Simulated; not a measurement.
# HF on monolayer 1H WS2, one in a 3x3 cell, started at the site 'hollow S-S-S'

Host crystal: monolayer 1H WS2, with a band gap (PBE, scalar-relativistic without spin-orbit coupling).

These are PBE with D3(BJ) dispersion (plane waves to 420 eV, PAW) values and carry that method's errors.

Model: 29-atom slab, 2x2x1 mesh, Fermi-Dirac 0.01 eV, dipole correction, 1 atoms held, the rest relaxed; no symmetry held; no spin, no spin-orbit, no U. At the end no host atom lies within bonding distance. In D3-corrected PBE it is, or lies within 0.03 eV of, the lowest of the starts that converged.

- adsorption energy against HF(g) = -0.18 eV
- change of the step from the bottom to the top vacuum level, against the clean slab = 0.77 eV
- energy released by relaxation = 0.88 eV
- height of the binding atom over the mean of the host atoms within 0.3 Å of the top one = 2.903 Å
- nearest host atoms of the binding atom = S at 3.16 Å, S at 3.65 Å, S at 3.66 Å
- largest move of a host atom = 0.02 Å
- note = in the relaxation the adsorbate left its starting site by 0.6 Å
- cost = around 11 core-minutes (rough)

A negative adsorption energy means that the adsorbate is more stable on the surface than in its reference.
